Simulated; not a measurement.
```xyz
16
Lattice="-0.0126 5.4679 5.4663 5.4538 0.0000 5.4538 5.4663 5.4679 -0.0126" Properties=species:S:1:pos:R:3 pbc="T T T"
Ga     0.0000    -0.0230     0.0000
Ga     2.9134     2.5789    -0.1866
Ga     2.7269    -0.0230     2.7269
Ga     5.6403     2.5789     2.5403
Ga    -0.1866     2.5789     2.9134
Ga     2.7269     5.7506     2.7269
Ga     2.5403     2.5789     5.6403
Ga     5.4538     5.7506     5.4538
As     1.3634     1.4044     1.3634
As     4.0851     4.0863     1.3687
As     4.0903     1.4044     4.0903
As     6.8120     4.0863     4.0956
As     1.3687     4.0863     4.0851
N      4.0903     6.8772     4.0903
As     4.0956     4.0863     6.8120
N      6.8172     6.8772     6.8172
```

The mixing enthalpy is taken against the end members in the zinc blende type (which need not be the stable form of GaN), relaxed in the same cell and mesh.

Values marked by level come from PBE (plane waves to 420 eV, PAW); HSE06 (plane waves to 420 eV, PAW). Geometries and values that name no level are of the first. Scalar-relativistic, without spin–orbit coupling; PBE gaps are too small against experiment. Its k-point mesh 4×4×4, Fermi–Dirac width 0.01 eV. HSE06 ran on meshes of its own (3×3×3); its edges and gaps are taken over the mesh and over extra points off it, mostly where PBE has its edges.

### Question
Give the composition and order of this alloy cell, and its volume, bond lengths, mixing enthalpy and gap.

### Answer
A 16-atom cell of Ga(As,N) started in the zinc blende structure, site fractions As 0.750, N 0.250, short-range order -0.11 among the nearest mixed sites of the first mixed sublattice (0 is random, a negative value favours unlike neighbours), space group Amm2 at the end, an ordered arrangement that its symmetry holds.
| Quantity | Value |
|---|---|
| volume per atom | 20.42 Å³ |
| As–Ga bonds (within 1.22 times the sum of covalent radii) | 2.455 Å on average, from 2.379 to 2.542 (24) |
| Ga–N bonds (within 1.22 times the sum of covalent radii) | 2.141 Å on average, from 2.049 to 2.233 (8) |
| mixing enthalpy per site of the mixed sublattice | 443 meV |
| departure of the mean lattice parameter from Vegard's line | +0.4 % |
| PBE gap over the mesh and listed points off it | closed or nearly so |
| HSE06 gap (3×3×3 mesh) | 0.05 eV |
| gap bowing from this cell (HSE06) | 7.4 eV |
